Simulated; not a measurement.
A relaxation of cell and atoms of Yb (Fm-3m, 1 atom in the cell) with the program.

Method: PBE, PAW files (plane waves).

```
Yb
1.0
    0.00000     2.72463     2.72463
    2.72463     0.00000     2.72463
    2.72463     2.72463     0.00000
Yb
1
Direct
  0.00000   0.00000   0.00000
```

Reference input (self-consistent single point, DFT, PBE, plane waves, PAW files): basis.ecutwfc = 420 eV; kpoints.mp_grid.grid = 10 10 10; hamiltonian.xc = pbe; hamiltonian.pseudopotentials = {kind: paw} (the program's default PAW files); scf.occupations.method = fermi_dirac; scf.occupations.width = 0.1 eV. This run's input differs from it in these lines:

```diff
@@ -22,2 +22,4 @@
     width: 0.1
+relax:
+  cell: {}
 output:
```

The program printed (abridged):

```
   [... SCF lines of the steps left out ...]
relax step   1: F+E_penalty+E_count = -13795.35992762 eV  Δ(F+E_penalty+E_count) = +0.000e0 eV  max|allowed force component| = 0.000e0 eV/Å  Δτ_max = 0.0000 Å  P = -1.820 GPa  Ω = 40.453 Å³  (22 SCF iters, dr2 threshold 1.00e-7 eV, accepted)
relax step   2: F+E_penalty+E_count = -13795.37799518 eV  Δ(F+E_penalty+E_count) = -1.807e-2 eV  max|allowed force component| = 0.000e0 eV/Å  Δτ_max = 0.0000 Å  P = -1.223 GPa  Ω = 38.634 Å³  energy of the carried Pulay correction = +6.674e-4 eV  (7 [...]
   [... lines left out ...]
relax step   4: F+E_penalty+E_count = -13795.39047569 eV  Δ(F+E_penalty+E_count) = -1.179e-4 eV  max|allowed force component| = 0.000e0 eV/Å  Δτ_max = 0.0000 Å  P = -0.002 GPa  Ω = 35.823 Å³  energy of the carried Pulay correction = +1.808e-3 eV  (6 [...]
relax step   5: F+E_penalty+E_count = -13795.38920872 eV  Δ(F+E_penalty+E_count) = +1.267e-3 eV  max|allowed force component| = 0.000e0 eV/Å  Δτ_max = 0.0000 Å  P = -0.043 GPa  Ω = 35.823 Å³  stress off target by 4.35e-2 GPa  SCF on the basis [...]
basis re-selected at this cell: Δ(F+E_penalty+E_count) = +1.267e-3 eV, ΔP = -0.041 GPa vs the last step
Free energy (F): -13795.389209 eV
Internal energy: -13795.302293 eV  (E = F + TS)
E sigma→0 (E₀):  -13795.345751 eV
Entropy (-TS):   -0.086916 eV (-86.916 meV/atom)
Fermi energy:    10.534032 eV
--- Forces (eV/Å), atoms counted from 1 ---
  atom   1  Yb    -0.00000000     0.00000000    -0.00000000
--- Stress (GPa, compression-positive) ---
       -0.043494      -0.000000      -0.000000
       -0.000000      -0.043494      -0.000000
       -0.000000      -0.000000      -0.043494
  P = ⅓ Tr σ = -0.0435 GPa (-0.435 kbar)
   [... lines left out ...]
to start a new deck from the relaxed geometry:
  cell:  # Å, volume = 35.8230 Å³
    - [-7.085751502897256e-34, 2.6164400397200636, 2.6164400397200636]
    - [2.6164400397200636, -9.243323558772829e-34, 2.6164400397200636]
    - [2.6164400397200636, 2.6164400397200636, -3.35179941538913e-34]
  atoms:
    - { symbol: Yb, position: [0.0, 0.0, 0.0] }
```

The run converged.  The full log also holds: “iter 5 did not close the SCF: its close was put off for the readings that it lacked (scf_convergence_deferred on its scf_iter line)”.

Summary of the result:
Free energy E − TS (on the zero of these files): -13795.3892 eV
Fermi level (on the code's own zero): 10.53 eV
Pressure: -0.04 GPa
Final cell: a = b = c = 3.700 Å, α = β = γ = 60.00°
Final volume per atom: 35.82 Å³
Relaxation steps: 5

The starting cell comes from a database of computed structures (which also holds hypothetical and non-ambient phases and stackings), without a prior relaxation at this level. Spin polarisation is off. The relaxation keeps the symmetry of its start, so its end need not be a minimum. The program's pressure includes its estimate of the finite-basis (Pulay) stress.

Keys are those of the program.
